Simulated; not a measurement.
Partial pair distribution functions of a relaxed model of amorphous alumina (Al$_{48}$O$_{72}$), broadened by 0.06 Å; density 3.29 g/cm³. Method: PBE, scalar-relativistic without spin-orbit coupling (plane waves to 420 eV, PAW).

It comes from a melt-quench run on a machine-learned potential (CHGNet), relaxed afterwards by DFT. O atoms were pushed apart under 1.9 Å during the dynamics, to hinder bonds among them. The hot cell started wider than the set density and was brought back towards it in steps. It is the lowest in DFT energy of 8 quenches. It is a model cell: composition and starting density were chosen by hand, and all elements were melted together. No dispersion term was used. Its density started from a set value of 3.32 and ended at 3.29 g/cm³. The quench (nominally 140 K/ps over its main leg) was far faster than any real one, so the model tends to hold more defects than a real film. A cell of this size samples the disorder only roughly. Volume and shape were free in the relaxation.

```tsv
r (Å)	g Al-O	g Al-Al	g O-O
1.55	0.01	0.00	0.00
1.65	0.68	0.00	0.00
1.75	4.80	0.00	0.00
1.85	7.09	0.00	0.00
1.95	4.05	0.00	0.00
2.05	1.74	0.00	0.00
2.15	0.51	0.00	0.00
2.25	0.23	0.00	0.01
2.35	0.18	0.01	0.19
2.45	0.16	0.10	1.15
2.55	0.16	0.21	2.47
2.65	0.18	0.52	2.78
2.75	0.12	1.18	2.82
2.85	0.19	1.77	2.80
2.95	0.33	2.26	2.15
3.05	0.48	3.02	1.47
3.15	0.60	3.12	1.11
3.25	0.78	2.66	0.77
3.35	0.96	1.76	0.63
3.45	1.12	1.37	0.69
3.55	1.16	1.07	0.64
3.65	1.22	0.70	0.56
3.75	1.32	0.58	0.60
3.85	1.23	0.44	0.60
3.95	1.19	0.31	0.58
4.05	1.23	0.55	0.64
4.15	1.40	0.42	0.60
4.25	1.55	0.36	0.56
4.35	1.53	0.68	0.65
4.45	1.50	0.82	0.77
4.55	1.23	0.54	0.85
4.65	1.07	0.58	1.08
4.75	0.96	0.82	1.25
4.85	0.84	1.01	1.34
4.95	0.72	0.94	1.45
5.05	0.66	1.14	1.49
5.15	0.66	1.31	1.53
5.25	0.63	1.32	1.33
5.35	0.71	1.44	1.22
```

Within 2.34 Å each Al has 4.96 O neighbours on average.
